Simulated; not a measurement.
Starting geometry of a relaxation of a model of amorphous Si33O72 on silicon (111), as a machine-learned potential (CHGNet) left it. It is a model cell: composition and starting density were chosen by hand.

```xyz
185
Lattice="7.7358 0.0000 0.0000 0.0000 13.3987 0.0000 0.0000 0.0000 30.4764" Properties=species:S:1:pos:R:3 pbc="T T T"
Si     1.5337     0.9304    30.1804
Si     7.2702     4.7425     0.3732
Si     2.0104     8.0800     0.4114
Si     0.4012    11.2039     0.1693
Si     6.0207     1.2700     0.2718
Si     4.0055     4.3945     0.2641
Si     6.0362     8.2648     0.5794
Si     4.3141    11.2588     0.2786
Si     0.0226    13.3297     1.0481
Si     1.3106     3.6241     1.3542
Si     0.0889     6.9171     1.1678
Si     2.2533    10.2520     1.1497
Si     4.1947     0.0239     1.0225
Si     5.7078     3.3190     1.3183
Si     4.0499     7.1791     1.0705
Si     6.1768    10.3853     1.2953
Si     0.0388     0.0145     3.4415
Si     1.7661     3.3643     3.6082
Si     0.0362     6.7827     3.5133
Si     2.0369    10.1145     3.5114
Si     3.9088     0.0495     3.4516
Si     5.7154     3.4090     3.6234
Si     3.9166     6.7893     3.4557
Si     5.9099    10.1375     3.6016
Si     7.6248     2.2076     4.3186
Si     1.9387     5.6375     4.2656
Si     0.0900     8.9998     4.3216
Si     1.9789    12.3332     4.2546
Si     3.7745     2.2612     4.2486
Si     5.8081     5.6749     4.2770
Si     3.9499     8.9898     4.3040
Si     5.8434    12.3626     4.3141
Si     7.7044     2.2278     6.6545
Si     1.9159     5.5954     6.6096
Si     0.0041     8.9643     6.6761
Si     1.9491    12.2984     6.6325
Si     3.8551     2.2417     6.6034
Si     5.7792     5.6359     6.6351
Si     3.8834     8.9499     6.6571
Si     5.8164    12.3005     6.6723
Si     1.9320     1.1367     7.3782
Si     7.6976     4.4778     7.3674
Si     1.9310     7.8201     7.3909
Si     0.0216    11.1899     7.4627
Si     5.7724     1.1261     7.4317
Si     3.8504     4.4746     7.3707
Si     5.7977     7.8558     7.4886
Si     3.8791    11.1776     7.4263
Si     1.9561     1.2200     9.7171
Si     7.6086     4.4504     9.7056
Si     1.8733     7.7507     9.7257
Si     0.0556    11.1770     9.8383
Si     5.7547     1.0972     9.7868
Si     3.8354     4.4477     9.7179
Si     5.7309     7.9192     9.8852
Si     3.8697    11.1479     9.7873
Si     0.0482     0.0784    10.4703
Si     1.8496     3.4788    10.5272
Si     7.5969     6.6601    10.4972
Si     1.9701     9.9336    10.5634
Si     3.7850    13.3700    10.5569
Si     5.7001     3.2839    10.5904
Si     3.8170     6.6530    10.4795
Si     5.8191    10.2369    10.6939
Si     0.9058     0.7960    12.5454
Si     1.6643     2.5072    14.0791
Si     7.4486     5.9964    12.7479
Si     1.9805     9.1192    12.7692
Si     4.8835    13.3280    12.9723
Si     5.5246     2.9869    12.9727
Si     3.1593     6.1649    12.6654
Si     5.9648    11.3052    12.8310
Si     0.2996     1.6620    15.8473
Si     1.5819     4.4304    12.7236
Si     7.0739     8.0608    13.7589
Si     2.6802    12.7056    12.6329
Si     3.8807     1.7756    14.2087
Si     5.7536     5.0185    14.0162
Si     4.6380     9.9847    14.1107
Si     6.7639     1.1940    13.8177
Si     0.6826     6.6683    21.0358
Si     0.8373     2.4766    18.0322
Si     4.6158     0.3171    16.9275
Si     5.3996     2.6888    24.5414
Si     3.6519     3.6814    27.7504
Si     5.8714    11.2751    22.1372
Si     2.8695    11.7529    25.6055
Si     1.9722     6.9646    24.5381
Si     2.1614     8.3143    21.6940
Si     2.8769     6.6858    27.2238
Si     1.6625    13.1684    17.6264
Si     1.1529    10.4679    21.5761
Si     4.5923     0.2354    20.9807
Si     4.4036     9.6407    24.1217
Si     0.1511     1.8785    22.9912
Si     6.3383     2.6668    20.3200
Si     5.1323    11.2542    27.5638
Si     1.7749     4.4696    22.8343
Si     0.2338     7.8590    26.7121
Si     2.7394     4.6175    16.9888
Si     1.2724     1.7033    27.1580
Si     0.3925    11.0116    27.3860
Si     5.7139     7.5751    22.0547
Si     5.5841    10.9478    16.7491
Si     6.5769     3.1108    28.2616
Si     0.5694     6.3334    18.1044
Si     4.3083    11.0109    19.5928
Si     4.7203     4.5607    22.0444
Si     5.5695     5.8557    17.0546
Si     2.3475    13.0987    22.9093
Si     1.3114    10.4734    19.2490
Si     6.9689     8.3543    16.6718
Si     5.3585     8.2566    27.9586
O      2.9688    10.1959    19.2008
O      6.9078     9.9857    16.6191
O      2.2566     7.9601    23.3136
O      5.3824     3.8761    23.3602
O      4.9747     9.6544    27.2015
O      0.7320    11.1369    28.9516
O      5.5294     4.0330    20.7175
O      4.3998     5.9389    30.4143
O      6.4316     7.4315    27.0240
O      0.6770     5.2640    21.9370
O      4.1482     5.2863    17.6357
O      3.0687    10.2807    24.9311
O      4.3471     5.8597    13.7590
O      1.1897     6.1085    19.5802
O      1.4387     2.4557     0.2370
O      5.1737     1.5148    20.1764
O      1.4657    11.8065    26.4376
O      7.3179     2.2086    21.5211
O      2.8502    12.9115    24.4510
O      3.0815     0.5015    30.3542
O      5.4896     8.5550    13.8979
O      1.5046     1.0701    18.6448
O      0.2713     7.9356    17.8638
O      2.7222     2.5211    27.1007
O      0.8538     0.0816    16.2437
O      3.9924     7.4034    28.1282
O      5.1133    11.0671    23.5615
O      5.9670     5.1184    15.6637
O      2.0725     3.5750    18.1278
O      3.0635     5.0879    27.1943
O      0.0532     2.8259    27.1864
O      5.2463     3.5471    27.3489
O      6.8624     7.1582    20.8877
O      0.4228     9.4618    26.8508
O      2.1848    11.6628    22.1824
O      5.8133    12.8776    21.7743
O      1.2195     0.8854    28.5752
O      3.1122     7.2169    25.6876
O      6.8452     5.5719    18.0573
O      7.3887    10.7668    22.2556
O      6.6525    11.6707    27.1149
O      3.4270     0.6173    22.0655
O      3.1344     4.1455    21.9819
O      2.4238     7.5684    13.0939
O      7.2800     2.8437    19.0090
O      2.6511     4.5512     1.1396
O      4.4821    10.2806    15.7557
O      1.0638    11.8739    18.3896
O      3.9763    12.5899    19.8924
O      0.9235     0.4628    22.9381
O      5.5475     7.5279    16.9198
O      6.1490     1.7610    29.0849
O      6.0752     8.5034    29.3674
O      5.0621    10.4684    20.9454
O      3.0316     9.9323    13.7173
O      0.5175     7.3499    25.1837
O      7.0778     4.3834    29.1612
O      5.3106    10.8180    18.3506
O      7.6146     7.8064    15.2887
O      4.7351    11.4783    29.0990
O      4.1203    12.0920    26.5926
O      4.2960     1.4676    15.8211
O      1.6517     5.8710    16.9843
O      3.2273    12.8897    17.2315
O      4.8192     6.1637    22.1616
O      5.6809    12.5507    16.3974
O      6.7076     1.7369    24.0894
O      1.3460     7.0928    27.6501
O      1.1778     3.0717    23.4049
O      2.0950     5.3933    24.1393
O      3.5888     3.6209    29.3607
O      0.3767     9.2118    13.1869
```

These are PBE, scalar-relativistic without spin-orbit coupling (plane waves to 420 eV, PAW) values and carry that method's errors. Sampling: a 2×1×1 Γ-centred mesh; Fermi-Dirac width 0.05 eV; no spin polarisation. The cell may change along c alone.

Cut-offs for bonds: Si-Si 2.60 Å, Si-O 1.90 Å, O-O 1.58 Å. Two cations that share two anions don't count as bonded, nor two that share one unless they lie closer than Si-Si 2.38 Å.

Q: What does the relaxation do?

A: The energy falls by 39 meV/atom in 27 steps, and the largest force component goes from 2.11 to 0.021 eV/Å. The run converged. The volume changes by +2.1 %, to 3226.1 Å³ (the energy change holds a step of up to some meV/atom where a fresh plane-wave basis is taken at the new cell). Stress components of up to 0.9 GPa stay. Mean coordination at one set of cut-offs (metal atoms count anions alone where O, N, F or Cl are present; crystal and film together): Si 3.88 to 3.91, O 2.00 to 2.00. A later run seeded with moments kept them and lay lower, so this end isn't the lowest state found.

Q: How do the atoms move (Å, apart from the cell's own change and a common shift)?

A: 
```tsv
atom	dx	dy	dz
Si66	0.05	0.99	0.78
Si65	-0.62	-1.05	0.12
Si76	-0.02	0.98	0.19
O133	0.35	0.66	0.45
O127	-0.75	0.04	0.11
O124	-0.33	0.02	-0.65
O168	0.45	0.14	-0.55
O146	-0.30	0.23	0.60
Si103	-0.68	-0.15	0.09
O140	-0.26	-0.48	-0.44
O117	-0.44	-0.51	0.09
O177	0.22	0.61	0.08
Si84	-0.27	-0.59	-0.04
O147	0.05	-0.26	0.53
O144	0.37	-0.11	0.44
Si83	0.30	0.43	-0.25
O171	-0.46	0.05	-0.34
Si77	-0.39	0.39	-0.15
O150	0.42	-0.21	0.30
O178	-0.04	-0.30	0.44
O175	-0.03	-0.03	-0.52
Si100	-0.49	0.12	-0.15
Si106	-0.51	0.06	0.07
O137	0.37	-0.26	0.25
O167	0.16	-0.23	-0.41
O152	-0.44	0.00	-0.23
O136	-0.48	0.08	0.11
Si101	0.33	-0.14	0.33
O185	0.29	0.34	0.17
Si109	-0.26	0.05	-0.39
Si72	0.33	0.12	-0.31
O161	0.31	0.11	-0.32
O176	-0.38	0.14	0.19
Si75	0.38	0.21	0.09
O164	-0.17	0.04	-0.41
Si1	0.33	0.19	0.22
Si86	-0.05	-0.35	-0.24
O121	0.34	-0.04	0.26
O160	0.01	0.22	-0.37
Si81	-0.38	-0.02	0.18
O143	0.29	-0.26	-0.18
O181	0.10	-0.39	-0.08
O145	0.33	-0.20	0.13
O165	0.27	-0.03	0.30
O134	0.36	0.17	-0.08
Si79	0.31	0.13	-0.22
O155	0.11	-0.34	0.17
O138	0.20	0.31	-0.15
Si108	-0.24	-0.26	0.19
O130	0.03	-0.36	0.16
O153	-0.07	-0.38	-0.07
Si9	0.36	0.03	0.14
Si5	0.32	0.00	0.21
O132	-0.18	-0.33	0.08
Si91	0.18	0.30	-0.15
O142	-0.32	0.06	-0.16
O149	0.05	-0.34	-0.12
Si78	-0.04	0.22	-0.27
Si85	0.33	-0.13	0.04
O126	0.02	0.32	-0.15
Si105	0.25	-0.07	0.24
Si111	0.01	0.34	-0.08
Si68	0.16	0.24	-0.17
O154	-0.02	-0.24	0.22
Si82	-0.32	0.05	0.04
O120	-0.21	-0.16	0.19
Si94	0.10	-0.30	0.07
Si90	0.12	-0.28	-0.11
O141	-0.04	0.06	-0.31
O123	-0.30	-0.04	0.10
Si102	0.00	-0.20	0.24
Si87	-0.03	-0.29	0.08
O139	0.05	-0.29	-0.01
Si52	0.07	0.08	-0.27
O157	-0.02	0.20	-0.20
Si67	0.09	0.26	-0.07
O184	0.24	0.14	-0.01
O122	0.09	-0.23	0.14
O125	0.12	-0.25	0.04
O128	-0.03	0.22	-0.16
Si104	-0.14	0.15	-0.19
O172	0.17	0.19	0.11
O156	-0.27	0.04	0.02
Si71	0.03	0.22	-0.16
Si89	0.07	-0.26	-0.01
Si64	0.09	0.09	-0.23
O135	-0.24	0.07	-0.08
Si99	0.09	-0.19	0.15
O158	-0.22	0.05	0.11
Si97	-0.06	-0.24	0.07
O118	-0.02	-0.24	0.09
Si98	-0.24	0.00	0.07
O173	-0.18	-0.18	0.02
O148	-0.19	-0.16	0.02
Si14	0.18	0.00	0.17
Si93	0.01	-0.24	0.07
Si113	0.02	-0.24	0.04
Si74	-0.01	0.24	0.07
O174	0.00	-0.25	0.03
O180	-0.08	-0.23	-0.04
O129	-0.03	-0.18	0.16
Si73	-0.21	0.12	0.01
O183	-0.24	0.04	0.00
Si13	0.22	0.05	0.05
O170	0.02	0.01	0.23
O114	-0.17	-0.07	0.13
O159	0.22	0.06	0.01
Si6	0.22	-0.05	0.04
Si110	-0.04	-0.19	0.10
Si10	0.15	0.15	-0.06
O119	-0.06	-0.01	0.21
Si92	-0.04	-0.21	0.05
Si44	0.10	0.06	-0.18
Si96	-0.12	-0.09	0.15
O182	-0.19	0.00	0.10
Si112	-0.17	0.09	-0.07
O169	0.06	0.17	0.09
O115	-0.17	0.09	-0.06
Si70	-0.13	0.12	-0.10
Si60	0.01	0.08	-0.18
O162	-0.09	-0.15	0.06
Si80	-0.14	0.11	-0.03
Si107	-0.07	-0.09	-0.14
Si58	-0.03	0.14	0.11
Si3	0.05	-0.16	-0.05
O166	-0.09	-0.14	0.06
Si49	-0.02	0.14	0.09
Si63	0.04	0.08	-0.15
O151	0.05	-0.15	-0.03
O179	0.03	0.11	-0.12
Si36	0.09	0.13	-0.03
Si12	0.07	-0.14	-0.04
Si55	0.05	0.10	-0.12
Si35	0.05	0.05	-0.15
Si2	0.07	0.08	0.12
Si28	0.15	0.05	0.02
Si21	0.15	0.01	-0.04
Si61	0.03	0.15	0.04
Si17	0.13	0.03	0.08
Si69	0.02	-0.09	-0.11
Si41	0.03	0.11	0.09
Si51	0.01	0.04	-0.14
Si4	0.05	0.01	0.14
Si56	0.01	0.14	-0.05
Si22	0.07	0.03	0.11
Si47	0.04	0.11	-0.07
Si27	0.06	0.01	-0.11
Si15	0.02	-0.07	0.09
Si59	0.02	0.08	-0.08
Si25	0.08	0.03	0.08
Si43	0.02	0.04	-0.10
Si39	0.02	0.08	-0.07
Si20	0.07	0.05	-0.06
Si48	0.05	0.09	-0.03
Si40	0.06	0.07	-0.05
Si32	0.10	0.00	0.00
Si95	-0.05	-0.09	0.03
Si30	0.04	0.04	0.08
Si54	-0.03	0.05	-0.07
Si62	-0.02	0.08	-0.05
Si18	0.07	-0.03	-0.06
O163	0.09	-0.01	0.00
Si11	-0.05	0.08	0.01
Si53	0.02	0.07	-0.05
O131	-0.01	-0.08	0.04
Si38	0.02	0.08	0.03
Si7	-0.07	0.04	0.00
Si24	0.04	0.02	-0.07
Si57	0.01	0.00	-0.08
Si50	-0.01	0.07	-0.03
Si8	-0.05	0.04	-0.02
Si16	0.00	0.06	-0.04
O116	0.06	0.00	0.04
Si31	0.04	0.01	-0.05
Si29	0.06	-0.01	0.01
Si34	0.01	0.03	-0.05
Si33	0.02	0.04	0.03
Si26	0.04	-0.03	-0.03
Si88	-0.02	0.03	0.04
Si37	0.01	0.04	-0.03
Si46	0.01	0.04	-0.03
Si45	0.00	0.05	-0.01
Si42	0.01	0.05	0.00
Si19	0.02	-0.02	-0.03
Si23	0.02	-0.03	0.01
```
